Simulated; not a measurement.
Rutile FeF2 was calculated with LDA (plane waves, PAW).

Numerical settings: plane-wave cutoff 520 eV, 8×8×10 k mesh (along the axes of the cell as run), Fermi–Dirac smearing 0.01 eV, spin-polarised with parallel moments, scalar-relativistic PAW data made under PBE.

Computed at the level's own relaxed cell.

**Question.** Give the computed lattice constant a, equilibrium volume per atom, pressure derivative B′ of the bulk modulus and bulk modulus.

**Answer.** 
- lattice constant a = 4.935 Å
- equilibrium volume per atom = 11.14 Å³/atom
- pressure derivative B′ of the bulk modulus = 5.1
- bulk modulus = 124 GPa

Note: the magnetic order was assumed, not searched for or taken from measurement; the gap of the solid is closed in this run; the relaxation could not lower the start's symmetry, so the cell can be a saddle point above a distorted one; the volume lies 8 % below that of the published cell; this level leaves the solid without a gap, although one is measured; the bulk modulus comes from volumes at which shape and atoms were relaxed.

The computed numbers hold no vibrational or temperature effects.

Cost on a shared machine: very roughly 26 core-minutes.
